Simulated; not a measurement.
# MnSi: pressure 45 GPa

The parent structure is MnSi (space group P2_13, No. 198; a = 4.5182 Å; ferromagnetic).

One thing is altered: cell and atoms relaxed at a pressure of 45 GPa.

Level of theory: DFT with PBE, PAW potentials and a 420 eV plane-wave cutoff, scalar-relativistic without spin-orbit coupling, earlier PAW set. Γ-centred 10×10×10 mesh, Fermi–Dirac width 0.05 eV.

| quantity | base | changed | shift |
|---|---|---|---|
| volume per atom | 11.53 Å³ | 9.85 Å³ | -1.68 Å³ |
| density | 5.98 g/cm³ | 7.00 g/cm³ | +1.02 g/cm³ |
| lattice parameter a | 451.8 pm | 428.7 pm | -23.1 pm |
| shortest interatomic distance | 227.9 pm | 218.1 pm | -9.8 pm |
| enthalpy H = E + PV relative to the base's energy | – | +2.97 eV/atom | – |
| band gap | zero | zero | – |
| magnetic state | ferromagnetic | ferromagnetic | – |

Other magnetic orders, which the real material may have, were not ruled out. Load acts through the strain it causes; cell and atoms are relaxed under it. Stability against distortions was not tested. No other phases were tried under pressure.
